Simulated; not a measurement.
The reference is GeSe in the GeS type structure (space group Pnma, No. 62; a = 10.5197 Å, b = 3.8237 Å, c = 4.1429 Å; layered, stacked along the Cartesian x axis).

Levels (PAW): PBEsol-D3(BJ) (420 eV, scalar-relativistic without spin-orbit coupling); r2SCAN (500 eV, no spin-orbit coupling); HSE06 (420 eV, without spin-orbit coupling).

At the geometry relaxed with PBEsol-D3(BJ), these levels gave the following band gaps, in shuffled order: (a) 0.58 eV, (b) 0.32 eV, (c) 0.11 eV.

Problem. Match each gap to its level.

Solution. (a) HSE06; (b) r2SCAN; (c) PBEsol-D3(BJ).

Single points use the geometry relaxed with PBEsol-D3(BJ). HSE06 gaps are upper bounds (no full band path). Whether these cells are dynamically stable was not tested. PBEsol-D3(BJ) overbinds this crystal: r2SCAN finds a pressure of about 5 GPa in the relaxed cell. The small gaps belong to this compressed cell; GeSe at its measured cell is a semiconductor with a clearly larger gap.
